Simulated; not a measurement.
Consider the energy of configuration A over configuration B. The value is E(A) − E(B).

Cell A: a supercell of 72 sites of SiC (4H, P6₃mc) with Ni on a Si site (4 C at 1.96 Å); spin state with PBE: net moment 2.0 μB a cell, k-point mesh 3×3×2.
```xyz
72
Lattice="9.2824 0.0000 0.0000 -4.6412 8.0388 0.0000 0.0000 0.0000 10.1293" Properties=species:S:1:pos:R:3 pbc="T T T"
Si     1.5475     0.8930     9.4994
Si    -0.0008     1.7869     4.4331
Si    -0.0113     0.0016     6.9585
Si    -0.0001     0.0015     1.9059
C      1.5472     0.8931     7.5950
C     -0.0011     1.7870     2.5305
C      0.0010     0.0033     5.0658
C     -0.0011     0.0019     0.0073
Si     0.0001     3.5729     9.5013
Si    -1.5471     4.4650     4.4331
Si    -1.5471     2.6796     6.9687
Si    -1.5471     2.6796     1.9020
C     -0.0029     3.5711     7.5960
C     -1.5471     4.4647     2.5305
C     -1.5471     2.6796     5.0692
C     -1.5471     2.6796     0.0057
Si    -1.5471     6.2529     9.4994
Si    -3.0943     7.1455     4.4362
Si    -3.0983     5.3486     6.9585
Si    -3.0928     5.3583     1.9059
C     -1.5471     6.2525     7.5950
C     -3.0943     7.1455     2.5309
C     -3.0907     5.3584     5.0658
C     -3.0930     5.3573     0.0073
Si     4.6408     0.8930     9.4994
Si     3.0941     1.7866     4.4362
Si     3.0941     0.0000     6.9666
Si     3.0941     0.0000     1.9037
C      4.6410     0.8931     7.5950
C      3.0941     1.7866     2.5309
C      3.0941     0.0000     5.0692
C      3.0941     0.0000     0.0051
Si     3.0941     3.5703     9.5039
Si     1.5410     4.4625     4.4429
Si     1.5400     2.6885     6.9585
Si     1.5457     2.6789     1.9059
C      3.0941     3.5062     7.6111
C      1.5433     4.4638     2.5297
C      1.5447     2.6770     5.0658
C      1.5449     2.6795     0.0073
Si     1.5449     6.2536     9.5039
Si     0.0002     7.1455     4.4362
Si     0.0042     5.3486     6.9585
Si    -0.0013     5.3583     1.9059
C      1.4894     6.2857     7.6111
C      0.0002     7.1455     2.5309
C     -0.0034     5.3584     5.0658
C     -0.0011     5.3573     0.0073
Si     7.7353     0.8931     9.5013
Si     6.1891     1.7869     4.4331
Si     6.1995     0.0016     6.9585
Si     6.1883     0.0015     1.9059
C      7.7353     0.8965     7.5960
C      6.1894     1.7870     2.5305
C      6.1872     0.0033     5.0658
C      6.1893     0.0019     0.0073
Si     6.1881     3.5729     9.5013
Si     4.6473     4.4625     4.4429
Si     4.6482     2.6885     6.9585
Si     4.6426     2.6789     1.9059
C      6.1911     3.5711     7.5960
C      4.6450     4.4638     2.5297
C      4.6435     2.6770     5.0658
C      4.6434     2.6795     0.0073
Si     4.6433     6.2536     9.5039
Si     3.0941     7.1526     4.4429
Ni     3.0941     5.3592     6.9699
Si     3.0941     5.3592     1.9138
C      4.6988     6.2857     7.6111
C      3.0941     7.1500     2.5297
C      3.0941     5.3592     5.0082
C      3.0941     5.3592     0.0087
```

Cell B: a supercell of 72 sites of SiC (4H, P6₃mc) with Ni on a Si site (4 C at 1.96–1.98 Å); spin state with PBE: net moment 2.0 μB a cell, k-point mesh 3×3×2.
```
CELL_PARAMETERS angstrom
      9.28236     0.00000     0.00000
     -4.64118     8.03876     0.00000
      0.00000     0.00000    10.12934
ATOMIC_POSITIONS crystal
  Si 0.22202 0.11070 0.93826
  Si 0.11089 0.22322 0.43685
  Si 0.99996 0.00004 0.68774
  Si 0.99998 0.00002 0.18784
  C  0.22193 0.11052 0.75028
  C  0.11065 0.22191 0.24947
  C  0.00008 0.99992 0.50031
  C  0.99994 0.00006 0.00057
  Si 0.22211 0.44439 0.93822
  Si 0.11089 0.55433 0.43685
  Si 0.00006 0.33336 0.68768
  Si 0.99991 0.33329 0.18756
  C  0.22205 0.44436 0.75008
  C  0.11065 0.55542 0.24947
  C  0.99964 0.33315 0.50035
  C  0.99985 0.33326 0.00029
  Si 0.22202 0.77798 0.93826
  Si 0.11111 0.88889 0.43735
  Si 0.99996 0.66658 0.68774
  Si 0.99998 0.66663 0.18784
  C  0.22193 0.77807 0.75028
  C  0.11111 0.88889 0.24950
  C  0.00008 0.66684 0.50031
  C  0.99994 0.66654 0.00057
  Si 0.55554 0.11110 0.93769
  Si 0.44567 0.22322 0.43685
  Si 0.33342 0.00004 0.68774
  Si 0.33337 0.00002 0.18784
  C  0.55555 0.11111 0.74961
  C  0.44458 0.22191 0.24947
  C  0.33316 0.99992 0.50031
  C  0.33346 0.00006 0.00057
  Si 0.55561 0.44439 0.93822
  Ni 0.44444 0.55556 0.44062
  Si 0.33363 0.33393 0.68837
  Si 0.33306 0.33279 0.18900
  C  0.55564 0.44436 0.75008
  C  0.44444 0.55556 0.24557
  C  0.32910 0.32487 0.50205
  C  0.33329 0.33324 0.00057
  Si 0.55561 0.77789 0.93822
  Si 0.44567 0.88911 0.43685
  Si 0.33363 0.66637 0.68837
  Si 0.33306 0.66694 0.18900
  C  0.55564 0.77795 0.75008
  C  0.44458 0.88935 0.24947
  C  0.32910 0.67090 0.50205
  C  0.33329 0.66671 0.00057
  Si 0.88890 0.11110 0.93769
  Si 0.77778 0.22222 0.43775
  Si 0.66664 0.99994 0.68768
  Si 0.66671 0.00009 0.18756
  C  0.88889 0.11111 0.74961
  C  0.77778 0.22222 0.24972
  C  0.66685 0.00036 0.50035
  C  0.66674 0.00015 0.00029
  Si 0.88890 0.44446 0.93769
  Si 0.77678 0.55433 0.43685
  Si 0.66664 0.33336 0.68768
  Si 0.66671 0.33329 0.18756
  C  0.88889 0.44445 0.74961
  C  0.77809 0.55542 0.24947
  C  0.66685 0.33315 0.50035
  C  0.66674 0.33326 0.00029
  Si 0.88930 0.77798 0.93826
  Si 0.77678 0.88911 0.43685
  Si 0.66607 0.66637 0.68837
  Si 0.66721 0.66694 0.18900
  C  0.88948 0.77807 0.75028
  C  0.77809 0.88935 0.24947
  C  0.67513 0.67090 0.50205
  C  0.66676 0.66671 0.00057
```

Computed with an electronic-structure code (plane waves, PAW), the program's default PAW set, cutoff 420 eV, 500 eV for r2SCAN. The structures are at rest with PBE, within the held lattices; other levels are single points on them. Neutral cells; Fermi-Dirac smearing of at most 0.05 eV in the solids, energies taken to zero width. The lattices are those relaxed with PBE, so at other levels the solids can be strained, which adds to the spread. Larger cells are relaxed from a start prepared with the learned potential CHGNet, on a coarser mesh till forces fall under 0.03 eV/Å, which some starts already meet. A dispersion term (D3(BJ), or D4 for r2SCAN) was computed beside these levels and is taken off wherever the name lacks it. Static lattices, no vibrational contributions. The structures are the rest points that the relaxations reached, not proven lowest. No search over spin orders was made beyond those shown. Values are for these cell sizes. Cell A has symmetry P3m1 within 0.02 Å and got no random move, so less symmetric positions, which may lie lower, weren't tried. Cell B has symmetry P3m1 within 0.02 Å and got no random move, so less symmetric positions, which may lie lower, weren't tried.

### Question
Estimate the value that r2SCAN returns for this input.

### Answer
0.06 eV for A less B, so B lies lower.

### Question
List the value at the remaining levels and say how far they part.

### Answer
```json
[
 {"Method": "PBE", "value (eV)": "0.07", "less r2SCAN": "0.01"}
]
```

The levels shown span only 0.01 eV, too little to tell them apart.

The program is an electronic-structure code.
